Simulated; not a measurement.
# Response to strain in ZrSi2

The reference is ZrSi₂ (space group Cmcm, No. 63; a = 3.7044 Å, b = 14.7922 Å, c = 3.6789 Å). Axes: x, y, z lie along a, b, c of the conventional cell.

Strains are applied to the cell and any free atomic positions relax; under biaxial strain the out-of-plane vector relaxes too.

Levels (PAW): PBE (420 eV, no SOC); r2SCAN (500 eV, spin-orbit coupling left out); PBE+SOC (420 eV, with spin-orbit coupling).

Pressures by level, all at the geometries relaxed with PBE:

```csv
case,PBE,r2SCAN,PBE+SOC
base,0.0 GPa,-0.7 GPa,0.0 GPa
"biaxial strain +1.21 %, plane normal [001], relaxed out of plane",-1.9 GPa,-2.6 GPa,-1.9 GPa
isotropic strain −3.06 %,14.5 GPa,?,14.5 GPa
uniaxial strain ε_yy = −4.77 %,5.8 GPa,?,5.8 GPa
```

Problem. What belongs in the blanks?

Solution. 
- isotropic strain −3.06 %, r2SCAN: 14.0 GPa
- uniaxial strain ε_yy = −4.77 %, r2SCAN: 5.1 GPa

Single points use the geometry relaxed with PBE. Their cutoffs differ, which shifts pressures a little. Differences between runs with and without spin-orbit coupling are approximate. Without a gap, meshes like the base's 13×13×13 leave anisotropic stresses uncertain by several tenths of a GPa, and small strain energies with them. Stability against distortions was not tested. The runs without spin-orbit coupling are not spin-polarised.
